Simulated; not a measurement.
Consider Ga2O3 (space group C2/m, No. 12).

```yaml
crystal:
  lattice:
    - [6.13912, -1.52368, 0.00000]
    - [6.13912, 1.52368, 0.00000]
    - [-1.37772, 0.00000, 5.64451]
  atoms:
    - { symbol: Ga, position: [0.09046, 0.09046, 0.79527] }
    - { symbol: Ga, position: [0.90954, 0.90954, 0.20473] }
    - { symbol: Ga, position: [0.65876, 0.65876, 0.31444] }
    - { symbol: Ga, position: [0.34124, 0.34124, 0.68556] }
    - { symbol: O, position: [0.16524, 0.16524, 0.10946] }
    - { symbol: O, position: [0.83476, 0.83476, 0.89054] }
    - { symbol: O, position: [0.17323, 0.17323, 0.56278] }
    - { symbol: O, position: [0.82677, 0.82677, 0.43722] }
    - { symbol: O, position: [0.49625, 0.49625, 0.25596] }
    - { symbol: O, position: [0.50375, 0.50375, 0.74404] }
```

Cartesian axes are those of the cell as printed.

Method: DFT with PBEsol, PAW potentials and a 420 eV plane-wave cutoff, scalar-relativistic without spin-orbit coupling, earlier PAW set.

It is then changed as follows: uniaxial strain ε_xx = +1.29 %, all other strain components held at zero, atoms relaxed at fixed cell.

Predict the stress tensor and what it implies for the stiffness.

Stress of the strained cell less that of the base (GPa, compression positive):
```
  -2.81    0.00    0.22
   0.00   -1.49    0.00
   0.22    0.00   -1.62
```

Then −Δσ_ii/ε with ε = 0.0129 gives secant stiffness values (nonlinear terms included at this strain): C11 ≈ 218 GPa, C12 ≈ 115 GPa and C13 ≈ 125 GPa.

No phonon test of stability was made.
